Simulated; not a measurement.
Base system: SrO in the rock salt structure (space group Fm-3m, No. 225; a = 5.1949 Å). Axes: x, y, z lie along the cube axes.

All numbers come from PBE, spin-orbit coupling left out.

Base values:

```
Property                             Value
---------------------  -------------------
Band gap                           3.33 eV
Pressure                          0.00 GPa
Valence-band top at Γ  0.00, 0.00, 0.00 eV
```

The change: compressive biaxial strain of 2.50 % in the plane normal to [111], as in epitaxy on a mismatched substrate; the out-of-plane cell vector and the atoms relax.

Q: What does the calculation give for the band gap after the change?

A: The band gap shrinks by 0.06 eV to 3.27 eV.

Q: What does the calculation give for the pressure after the change?

A: The pressure (mean of the normal stresses, compression positive) goes from zero to 3.16 GPa.

Q: Predict the new valence-band top at Γ.

A: The valence-band top at Γ (three highest levels, from the VBM) becomes 0.00, 0.00, -0.09 eV (base: 0.00, 0.00, 0.00 eV).

Gaps are Kohn–Sham eigenvalue differences; semilocal functionals usually give less than the measured gap. No phonon test of stability was made.
